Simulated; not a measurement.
HgS: response to strain

Start from HgS in the zinc blende structure (space group F-43m, No. 216; a = 5.992 Å). Axes: x, y, z lie along the cube axes.

Strains are applied to the cell and any free atomic positions relax; under biaxial strain the out-of-plane vector relaxes too.

Level of theory: PBE (plane waves to 420 eV, PAW, without spin-orbit coupling).

Notes on the quantities. energy relative to the base: free energy F; pressure: mean of the normal stresses, compression positive.

```tsv
change	energy relative to the base	volume per atom	pressure
base	0 meV/atom	26.89 Å³	0.0 GPa
biaxial strain −2.50 %, plane normal [001], relaxed out of plane	+4.4 meV/atom	26.48 Å³	0.7 GPa
biaxial strain −2.00 %, plane normal [001], relaxed out of plane	[?]	[?]	[?]
biaxial strain −1.00 %, plane normal [001], relaxed out of plane	+0.7 meV/atom	26.73 Å³	0.3 GPa
biaxial strain −0.50 %, plane normal [001], relaxed out of plane	+0.2 meV/atom	26.81 Å³	0.1 GPa
biaxial strain +0.50 %, plane normal [001], relaxed out of plane	+0.2 meV/atom	26.96 Å³	-0.1 GPa
biaxial strain +1.00 %, plane normal [001], relaxed out of plane	+0.7 meV/atom	27.02 Å³	-0.3 GPa
biaxial strain +2.00 %, plane normal [001], relaxed out of plane	+2.6 meV/atom	27.14 Å³	-0.5 GPa
biaxial strain +2.50 %, plane normal [001], relaxed out of plane	+4.1 meV/atom	27.20 Å³	-0.6 GPa
biaxial strain +3.00 %, plane normal [001], relaxed out of plane	+5.9 meV/atom	27.25 Å³	-0.8 GPa
```

Question: Some entries are withheld; estimate them.

Answer: 
- biaxial strain −2.00 %, plane normal [001], relaxed out of plane, energy relative to the base: +2.8 meV/atom
- biaxial strain −2.00 %, plane normal [001], relaxed out of plane, volume per atom: 26.57 Å³
- biaxial strain −2.00 %, plane normal [001], relaxed out of plane, pressure: 0.6 GPa

A case with no gap was solved on a k-mesh chosen for an insulator, which is coarse for it. No phonon test of stability was made. All final runs are without spin polarisation.

The program is a first-principles code.
